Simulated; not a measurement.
Take InP in the zinc blende structure (space group F-43m, No. 216; a = 5.9598 Å) as the base. Axes: x, y, z lie along the cube axes.

Calculations: Kohn–Sham DFT with the PBE functional, run with PAW and 420 eV plane waves, no SOC, earlier PAW set.

Base values:

```
Item       Result
--------  -------
Band gap  0.44 eV
```

Now apply this change: a free-standing slab of 7 layers (14 atoms, 2 a layer) is cut normal to [110], with 15 Å of vacuum and the in-plane cell held at bulk.

Problem. How does this affect the band gap?

Solution. The band gap increases by 0.49 eV, from 0.44 eV to 0.93 eV.

Problem. What happens to the excess energy per area of both faces?

Solution. The excess energy per area of both faces (slab less bulk energy over the cell's area: twice a surface energy) is 1.18 J/m².

Problem. What happens to the change of the spacing d23 from its bulk value of 2.107 Å?

Solution. The change of the spacing d23 from its bulk value of 2.107 Å comes out as +1.8 %.

Problem. Predict the new change of the spacing d12 from its bulk value of 2.107 Å.

Solution. The change of the spacing d12 from its bulk value of 2.107 Å is -6.9 %.

Problem. How does this affect the gap character?

Solution. The gap character is direct at Γ.

The excess energy carries the mismatch between the slab's and the bulk's meshes. Stability against distortions was not tested. k-point labels follow each cell's own Brillouin zone.
